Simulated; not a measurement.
The parent structure is BaTiO₃ (space group P4mm, No. 99; a = 3.985 Å, c = 4.201 Å). Axes: x, y, z lie along a, b, c of the conventional cell.

(Cell as relaxed with PBE.)

Levels (PAW): PBE (420 eV, no spin-orbit coupling); PBEsol (420 eV, without spin-orbit coupling).

Each level relaxes its own structure.

```tsv
base	PBE	PBEsol
volume per atom	13.35 Å³	12.65 Å³
lattice parameter a	7.531 bohr	7.475 bohr
band gap	1.84 eV	1.85 eV
```

Perturbation: strain tensor (xx, yy, zz, yz, xz, xy) = (+0.23, −0.63, +1.02, +1.33, +0.32, −1.00) %, atoms relaxed at fixed cell.

```json
[
 {"quantity": "band gap", "PBE": "2.12 eV", "PBEsol": "2.01 eV"},
 {"quantity": "pressure (mean of the normal stresses, compression positive)", "PBE": "6.5 kbar", "PBEsol": "2.6 kbar"},
 {"quantity": "shift of the gap caused by the change", "PBE": "+0.27 eV", "PBEsol": "+0.16 eV"},
 {"quantity": "energy relative to the base (free energy F)", "PBE": "+3.7 meV/atom", "PBEsol": "+5.2 meV/atom"}
]
```

In the strained cell, PBE's band gap lies 0.11 eV above PBEsol's; PBE's pressure lies 3.98 kbar above PBEsol's; PBE's shift of the gap caused by the change lies 0.11 eV above PBEsol's; PBE's energy relative to the base lies 1.5 meV/atom below PBEsol's. Neither level is exact; PBEsol is the comparison here, not a measurement.

Gaps are read on the SCF mesh and a high-symmetry path. No phonon test of stability was made. The final runs are not spin-polarised.
